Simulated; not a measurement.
Given:

```
CaSe
1.0
    4.27415     0.00000     0.00000
    0.00000     4.27415     0.00000
    2.13707    -2.13707     2.90692
Ca Se
1 1
Direct
  0.00000   0.00000   0.00000
  0.50000   0.50000   0.00000
```

No spin polarisation.

The values are results of PBEsol (plane waves to 420 eV, PAW, without spin-orbit coupling), not measurements. k-mesh 10×10×10 (Γ-centred); smearing 0.05 eV (Fermi–Dirac).

Predict the band gap, in-plane stress, valence-band top at Γ and space group.


- Band gap: 1.98 eV
- Mean in-plane stress (compression positive): -3.2 GPa
- Valence-band top at Γ (three highest levels, from the VBM): 0.00, -0.01, -0.01 eV
- Space group: I4/mmm (No. 139)

The cells carry an imposed strain or load. No phonon test of stability was made. The cell was made from CaSe in the rock salt structure (space group Fm-3m, No. 225) by this change: biaxial strain +3.00 %, plane normal [001], relaxed out of plane.

The program is a first-principles code.
